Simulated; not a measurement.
BaSnO₃ (Pm-3m) under hydrostatic pressure: electron conductivity mass by PBEsol with spin-orbit coupling, rigid bands (plane waves, PAW). The unloaded cell, whose axes the loads refer to:

```
BaSnO3
1.0
    4.12190     0.00000     0.00000
    0.00000     4.12190     0.00000
    0.00000     0.00000     4.12190
Ba Sn O
1 1 3
Cartesian
  2.06095   2.06095   2.06095
  0.00000   0.00000   0.00000
  0.00000   2.06095   0.00000
  2.06095   0.00000   0.00000
  0.00000   0.00000   2.06095
```

| hydrostatic pressure (GPa) | volume per atom (Å³) | electron conductivity mass (mₑ) |
|---|---|---|
| -2 | 14.20 | 0.159 |
| 0 | 14.01 | 0.170 |
| 2 | 13.83 | 0.180 |
| 5 | 13.58 | 0.193 |
| 10 | 13.22 | ? |

### Question
Fit a straight line to ln(electron conductivity mass) against the load over the rows given, and predict the row at 10 GPa.

### Answer
The means are x̄ = 1.250 GPa and ȳ = -1.7427; Σ(x − x̄)(y − ȳ) = 0.7361 and Σ(x − x̄)² = 26.75, so the slope is 2.75 % per GPa, and the rows given lie within 0.72 % of the line. At 10 GPa the line gives 0.223 mₑ; the calculation gives 0.212 mₑ, 5.1 % from it, so the trend bends or changes character over this range.

Masses are for dilute carriers at 300 K, harmonic means over directions unless an axis is named. Stresses and pressures are the targets of the relaxation. The structure type is held at every load. Geometry: cell and atoms relaxed with PBEsol.
